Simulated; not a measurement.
The starting structures come from a database of crystals and need not be the phases stable at ambient conditions.

 Where the default PAW files enter, the runs use the earlier of the program's two default sets.

Consider the following.

```
CELL_PARAMETERS angstrom
      3.85882     0.00000     0.00000
      1.92941     6.50375     0.00000
      0.00000     0.05884     4.01819
ATOMIC_POSITIONS crystal
  Nb 0.85348 0.29304 0.93194
  Nb 0.14652 0.70696 0.06806
  O  0.85096 0.29808 0.48437
  O  0.14904 0.70192 0.51563
  O  0.00000 0.00000 0.00000
  O  0.68510 0.62980 0.00543
  O  0.31490 0.37020 0.99457
```

Space group of this cell: C2/m. The cell is taken as given; by r2SCAN its mean pressure is -6.0 GPa.

Calculation: r2SCAN (plane waves, PAW).

The current runs along the normal of the first two printed vectors; no spin-orbit coupling. Scaled by the factor s: all lengths (ions clamped). Meshes 8×8×8 and 8×6 across the current in all rows.

```
s     mean pressure (GPa)  band gap (eV)
----  -------------------  -------------
0.98                  7.1           2.79
1.00                 -6.0           2.60
1.02                -15.9              ?
```

Question: Take the slope of the band gap against ln s from the two given rows, extrapolate to s = 1.02, and say what the run there gives.

Answer: Slope = (2.79 − 2.60) / ln 0.98 = -9.40 eV. The line gives 2.60 + (-9.40) × ln 1.02 = 2.41 eV. The run gives 2.42 eV, which agrees with the line to within the rounding of the printed gaps: the gap is linear in ln s over this range.
